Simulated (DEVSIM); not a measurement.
System: TiN/AlN/p-GaSb capacitor, at 300 K.

Layer 1 from the left is AlN, thickness (nm) 13.0. Layer 2 from the left is GaSb, thickness (nm) 840, Na (cm⁻³) 5.1e17.

Metal gate on the left, work function 4.7 eV. Fixed charge at the semiconductor interface 3.2e10 cm⁻² (in units of +e); no interface traps.

Constants are typed, rounded textbook-type inputs, not results; the design itself was drawn at random and stands for no fabricated device. Values at 300 K.

AlN: gap (eV) 6.1, affinity (eV) 1.9, permittivity 8.5. GaSb: gap (eV) 0.726, affinity (eV) 4.06, permittivity 15.7, Nc (cm⁻³) 2.1e17, Nv (cm⁻³) 1.8e19.

Simulated with DEVSIM: 1D Poisson equation in equilibrium, Boltzmann statistics, complete ionisation; no quantum confinement or tunnelling. Metal contacts follow the ideal Schottky-Mott rule: no Fermi-level pinning, no interface dipoles.

Question: What does the simulation give for the minimum of the low-frequency capacitance, the flat-band voltage?

Answer: minimum of the low-frequency capacitance 0.214 μF/cm²; flat-band voltage 0.00 V.
